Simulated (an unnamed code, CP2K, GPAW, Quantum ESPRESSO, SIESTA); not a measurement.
**One structure in several programs: SrGe₂Ru₂ (I4/mmm, 5 atoms in the cell)**

Self-consistent single point.

```yaml
crystal:
  lattice:
    - [-2.15241, 2.15241, 5.14697]
    - [2.15241, -2.15241, 5.14697]
    - [2.15241, 2.15241, -5.14697]
  atoms:
    - { symbol: Sr, position: [0.00000, 0.00000, 0.00000] }
    - { symbol: Ge, position: [0.64218, 0.64218, 0.00000] }
    - { symbol: Ge, position: [0.35782, 0.35782, 0.00000] }
    - { symbol: Ru, position: [0.75000, 0.25000, 0.50000] }
    - { symbol: Ru, position: [0.25000, 0.75000, 0.50000] }
```

Shared settings, as the unnamed code writes them: kpoints.mp_grid.grid = 6 6 6; scf.occupations.method = gaussian; scf.occupations.width = 0.0037 Ry. Potentials and cutoffs stand in the table.

```
code                                                                                                                                      model  pressure (GPa)  largest force (eV/Å)       cutoff
----------------  -----------------------------------------------------------------------------------------------------------------------------  --------------  --------------------  -----------
CP2K                                                                 PBEsol, GPW, DZVP-MOLOPT-SR-GTH basis, GTH-PBE potentials (GTH_POTENTIALS)            2.21                 0.342  grid 500 Ry
unnamed                                                                                                         PBEsol, PAW files made with PBE           -0.94                 0.108      default
GPAW                                                                                      PBEsol, GPAW PAW datasets PBEsol (made by gpaw-setup)           -0.74                 0.101       600 eV
SIESTA            GGA PBEsol, numerical atomic orbitals TZP, PseudoDojo PBEsol standard norm-conserving potentials (rewritten from UPF to PSML)            3.45                 0.334  grid 350 Ry
Quantum ESPRESSO                                                                           PBEsol, GBRV 1.5 ultrasoft (PBESOL) pseudopotentials           -1.01                 0.095        50 Ry
```

On the unnamed code's run: spin polarisation is off.

The spread over the programs that give each value: pressure within 4.46 GPa; largest force within 0.247 eV/Å.

CP2K and SIESTA use small atom-centred bases, whose incompleteness enters pressures, forces and empty levels differently from a plane-wave cutoff. The unnamed code's pressure is given at a fixed set of plane waves, as the other plane-wave codes print theirs; with its correction for the finite basis it is -0.85 GPa. In the pressure, CP2K (by 3.15) and SIESTA (by 4.38) lie more than 1 GPa from the median of the plane-wave programs. In the force vectors, CP2K (by 0.242) and SIESTA (by 0.234) lie more than 0.08 eV/Å from the median of the plane-wave programs.

The starting cell comes from a database of computed structures (which also holds hypothetical and non-ambient phases and stackings), without a prior relaxation at this level. Its lattice was rescaled by a random factor within 2.5 % of one.

Left out of this page: Elk (not drawn, or without a comparable value).

Keys are those of the unnamed code.
